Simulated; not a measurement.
AlRu, response to strain

Consider AlRu in the CsCl type structure (space group Pm-3m, No. 221; relaxed with 0.1 eV smearing).

```
CELL_PARAMETERS angstrom
      3.00482     0.00000     0.00000
      0.00000     3.00482     0.00000
      0.00000     0.00000     3.00482
ATOMIC_POSITIONS crystal
  Al 0.50000 0.50000 0.50000
  Ru 0.00000 0.00000 0.00000
```

Cartesian axes are those of the cell as printed.

Strains are applied to the cell and any free atomic positions relax; under biaxial strain the out-of-plane vector relaxes too.

Level of theory: PBE, PAW, cutoff 420 eV, no spin-orbit coupling.

Notes on the quantities. energy relative to the base: free energy F.

```json
[
 {"biaxial strain, plane normal [111], relaxed out of plane (%)": "-2.5", "energy relative to the base (meV/atom)": "22.8"},
 {"biaxial strain, plane normal [111], relaxed out of plane (%)": "-2.08", "energy relative to the base (meV/atom)": "?"},
 {"biaxial strain, plane normal [111], relaxed out of plane (%)": "-1.67", "energy relative to the base (meV/atom)": "10.0"},
 {"biaxial strain, plane normal [111], relaxed out of plane (%)": "-1.25", "energy relative to the base (meV/atom)": "5.6"},
 {"biaxial strain, plane normal [111], relaxed out of plane (%)": "-0.83", "energy relative to the base (meV/atom)": "2.4"},
 {"biaxial strain, plane normal [111], relaxed out of plane (%)": "-0.42", "energy relative to the base (meV/atom)": "0.6"},
 {"biaxial strain, plane normal [111], relaxed out of plane (%)": "0", "energy relative to the base (meV/atom)": "0.0"}
]
```

Question: Fit ΔE = Aε² + Bε³ (ε in %) to the rows shown and predict the withheld row.

Answer: Least squares on the printed values gives A = 3.47 and B = -0.070 meV/atom (largest residual 0.0 meV/atom); this predicts 15.7 meV/atom, and the run gives 15.7 meV/atom, in agreement.

Whether these cells are dynamically stable was not tested. All final runs are without spin polarisation.
